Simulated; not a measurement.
A structure of Au-slab on La2O3(0001)-slab (a run towards one local minimum of the spacing) (the planes next to the gap being O below and Au above; layers strained to one cell) off equilibrium:

```
CELL_PARAMETERS angstrom
      7.70089     0.00000     0.00000
     -3.85045     6.66917     0.00000
      0.00000     0.00000    37.85900
ATOMIC_POSITIONS crystal
  O  0.16667 0.33333 0.23772
  O  0.16667 0.83333 0.23772
  O  0.66667 0.33333 0.23772
  O  0.66667 0.83333 0.23772
  La 0.33333 0.16667 0.25551
  La 0.33333 0.66667 0.25551
  La 0.83333 0.16667 0.25551
  La 0.83333 0.66667 0.25551
  O  0.00000 0.00000 0.29511
  O  0.00000 0.50000 0.29511
  O  0.50000 0.00000 0.29511
  O  0.50000 0.50000 0.29511
  La 0.16667 0.33333 0.33472
  La 0.16667 0.83333 0.33472
  La 0.66667 0.33333 0.33472
  La 0.66667 0.83333 0.33472
  O  0.33333 0.16667 0.35250
  O  0.33333 0.66667 0.35250
  O  0.83333 0.16667 0.35250
  O  0.83333 0.66667 0.35250
  O  0.16667 0.33333 0.39938
  O  0.16667 0.83333 0.39938
  O  0.66667 0.33333 0.39938
  O  0.66667 0.83333 0.39938
  La 0.33333 0.16667 0.41716
  La 0.33333 0.66667 0.41716
  La 0.83333 0.16667 0.41716
  La 0.83333 0.66667 0.41716
  O  0.00000 0.00000 0.45676
  O  0.00000 0.50000 0.45676
  O  0.50000 0.00000 0.45676
  O  0.50000 0.50000 0.45676
  La 0.16667 0.33333 0.49637
  La 0.16667 0.83333 0.49637
  La 0.66667 0.33333 0.49637
  La 0.66667 0.83333 0.49637
  O  0.33333 0.16667 0.51415
  O  0.33333 0.66667 0.51415
  O  0.83333 0.16667 0.51415
  O  0.83333 0.66667 0.51415
  Au 0.19048 0.23810 0.57470
  Au 0.33333 0.66667 0.57470
  Au 0.47619 0.09524 0.57470
  Au 0.61905 0.52381 0.57470
  Au 0.76191 0.95238 0.57470
  Au 0.90476 0.38095 0.57470
  Au 0.04762 0.80952 0.57470
  Au 0.00000 0.00000 0.63722
  Au 0.14286 0.42857 0.63722
  Au 0.28571 0.85714 0.63722
  Au 0.42857 0.28571 0.63722
  Au 0.57143 0.71429 0.63722
  Au 0.71429 0.14286 0.63722
  Au 0.85714 0.57143 0.63722
  Au 0.95238 0.19048 0.69975
  Au 0.09524 0.61905 0.69975
  Au 0.23810 0.04762 0.69975
  Au 0.38095 0.47619 0.69975
  Au 0.52381 0.90476 0.69975
  Au 0.66667 0.33333 0.69975
  Au 0.80952 0.76190 0.69975
  Au 0.19048 0.23810 0.76227
  Au 0.33333 0.66667 0.76227
  Au 0.47619 0.09524 0.76227
  Au 0.61905 0.52381 0.76227
  Au 0.76191 0.95238 0.76227
  Au 0.90476 0.38095 0.76227
  Au 0.04762 0.80952 0.76227
```

These are PBE+D3(BJ) (plane waves to 420 eV, PAW) values and carry that method's errors. Spin–orbit coupling is left out. Its k-point mesh 5×5×1, Fermi–Dirac width 0.05 eV. A dipole correction is on.

Task: What forces act on the atoms (eV/Å, in the order given)?

Result: 
```csv
atom,Fx,Fy,Fz
O1,0.000,0.000,0.038
O2,0.000,0.000,0.038
O3,0.000,0.000,0.038
O4,0.000,0.000,0.038
La5,0.000,0.000,-0.373
La6,0.000,0.000,-0.373
La7,0.000,0.000,-0.373
La8,0.000,0.000,-0.373
O9,0.000,0.000,0.100
O10,0.000,0.000,0.100
O11,0.000,0.000,0.100
O12,0.000,0.000,0.100
La13,0.000,0.000,-0.082
La14,0.000,0.000,-0.082
La15,0.000,0.000,-0.082
La16,0.000,0.000,-0.082
O17,0.000,0.000,0.059
O18,0.000,0.000,0.061
O19,0.000,0.000,0.059
O20,0.000,0.000,0.059
O21,0.000,0.002,-0.053
O22,0.001,-0.001,-0.053
O23,0.000,0.000,-0.050
O24,-0.001,-0.001,-0.053
La25,-0.003,-0.003,0.131
La26,0.000,0.000,0.095
La27,0.004,-0.001,0.131
La28,-0.001,0.004,0.131
O29,0.000,0.000,-0.038
O30,0.016,0.024,-0.044
O31,0.013,-0.026,-0.044
O32,-0.029,0.002,-0.044
La33,-0.063,-0.083,0.172
La34,-0.041,0.096,0.172
La35,0.000,0.000,0.330
La36,0.103,-0.013,0.172
O37,0.043,0.005,-0.796
O38,0.000,0.000,-0.809
O39,-0.026,0.035,-0.796
O40,-0.017,-0.040,-0.796
Au41,-0.019,-0.103,0.581
Au42,0.000,0.000,0.231
Au43,0.059,-0.025,0.205
Au44,-0.051,-0.039,0.205
Au45,0.099,0.036,0.581
Au46,-0.008,0.064,0.205
Au47,-0.080,0.068,0.581
Au48,0.000,0.000,0.219
Au49,0.031,0.021,0.099
Au50,0.002,-0.038,0.099
Au51,0.046,0.044,0.236
Au52,-0.034,0.017,0.099
Au53,-0.062,0.018,0.236
Au54,0.015,-0.062,0.236
Au55,-0.021,0.026,-0.259
Au56,0.013,-0.008,-0.215
Au57,0.033,0.006,-0.259
Au58,0.001,0.015,-0.215
Au59,-0.013,-0.007,-0.215
Au60,0.000,0.000,-0.195
Au61,-0.011,-0.031,-0.259
Au62,0.009,-0.002,0.139
Au63,0.000,0.000,0.181
Au64,-0.005,-0.010,0.162
Au65,-0.007,0.009,0.162
Au66,-0.003,0.009,0.139
Au67,0.011,0.001,0.162
Au68,-0.006,-0.007,0.139
```
